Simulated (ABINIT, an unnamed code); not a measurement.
An unnamed-code input for a self-consistent single point of TlCuO2 (P6_3/mmc, 8 atoms in the cell) (DFT, PBEsol, plane waves, PAW files made with PBE):

Unnamed-code input:
```yaml
# TlCuO2
crystal:
  lattice:
    - [3.53703000, 0.00000000, 0.00000000]
    - [-1.76851500, 3.06315800, 0.00000000]
    - [0.00000000, 0.00000000, 11.77167000]
  atoms:
    - { symbol: Tl, position: [0.00000000, 0.00000000, 0.50000000] }
    - { symbol: Tl, position: [0.00000000, 0.00000000, 0.00000000] }
    - { symbol: Cu, position: [0.33333300, 0.66666700, 0.25000000] }
    - { symbol: Cu, position: [0.66666700, 0.33333300, 0.75000000] }
    - { symbol: O, position: [0.33333300, 0.66666700, 0.40433000] }
    - { symbol: O, position: [0.66666700, 0.33333300, 0.59567000] }
    - { symbol: O, position: [0.66666700, 0.33333300, 0.90433000] }
    - { symbol: O, position: [0.33333300, 0.66666700, 0.09567000] }
kpoints:
  mp_grid: { grid: [9, 9, 3] }
hamiltonian:
  xc: pbesol
  pseudopotentials: { paw: { folder: ./paw }, kind: paw }
scf:
  occupations: { method: gaussian, width: 0.05 }
output:
  forces: true
  eigenvalues: true
  stress: true
```

Q: Give the ABINIT input for the same structure, mesh, smearing and functional.

A: One input that does it (others would too):

```
# TlCuO2, JTH v2.0 PBE PAW
pp_dirpath "./"
pseudos "Tl.GGA_PBE-JTH.xml, Cu.GGA_PBE-JTH.xml, O.GGA_PBE-JTH.xml"
acell 6.6840181758 6.6840181758 22.2452323295
rprim
         1.0000000000   -0.0000000063    0.0000000000
        -0.4999999946    0.8660254069    0.0000000000
         0.0000000000    0.0000000000    1.0000000000
natom 8
ntypat 3
znucl 81 29 8
typat 1 1 2 2 3 3 3 3
xcart
         0.0000000000    0.0000000000    5.8858350000
         0.0000000000    0.0000000000    0.0000000000
         0.0000000128    2.0421052780    2.9429175000
         1.7685150544    1.0210526279    8.8287525000
         0.0000000128    2.0421052780    4.7596393311
         1.7685150544    1.0210526279    7.0120306689
         1.7685150544    1.0210526279   10.6454743311
         0.0000000128    2.0421052780    1.1261956689
      Angstrom
ecut 60 Ry
pawecutdg 120 Ry
pawxcdev 0
ixc -116133
occopt 7
tsmear 0.00183747
nband 55
kptopt 1
ngkpt 9 9 3
nshiftk 1
shiftk 0 0 0
nstep 80
tolvrs 1.0e-12
prtwf 0
prtden 0
prtvol 1
```

Basis settings and potentials, where a program has them, do not carry over. This input uses DFT, PBEsol, plane waves, PAW (JTH v2.0 PBE PAW, files made for PBE).

The starting cell comes from a database of computed structures (which also holds hypothetical and non-ambient phases and stackings), without a prior relaxation at this level.
